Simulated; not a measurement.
Take Sr in the fcc (Cu type) structure (space group Fm-3m, No. 225; a = 5.923 Å) as the base.

The other end (x = 1) is Ca in the fcc (Cu type) structure (space group Fm-3m, No. 225): 40.58 Å³/atom, gap zero.

The values are results of plane-wave PAW DFT at the PBEsol level (unnamed code 420 eV), no spin-orbit coupling, earlier PAW set, not measurements.

For the base:

```
Property                        Result
-----------------------------  -------
Shortest interatomic distance  4.188 Å
```

Perturbation: a fraction x = 0.25 of the Sr sites is given to Ca, ordered in a cell of 4 atoms (starting symmetry C2/m) and fully relaxed.

Tabulated Pauling electronegativity and covalent radius: Sr 0.95, 1.95 Å; Ca 1.00, 1.76 Å.

Starting cell:

```xyz
4
Lattice="0.0000 -2.9063 -2.9063 -2.9063 -2.9063 5.8126 -5.8126 2.9063 -2.9063" Properties=species:S:1:pos:R:3 pbc="T T T"
Ca     0.0000     0.0000     0.0000
Sr    -5.8126    -2.9063     2.9063
Sr    -2.9063    -2.9063     0.0000
Sr    -5.8126     0.0000     0.0000
```

Problem. What happens to the mixing energy?

Solution. The mixing energy amounts to +0.01 eV/atom (to 0.01 eV only: unlike meshes or grids).

Problem. Predict the new shortest interatomic distance.

Solution. The shortest interatomic distance shrinks by 0.134 Å to 4.054 Å.

Each cell is one ordered arrangement of few atoms, which overstates ordering effects compared with a random alloy. Stability against distortions was not tested.
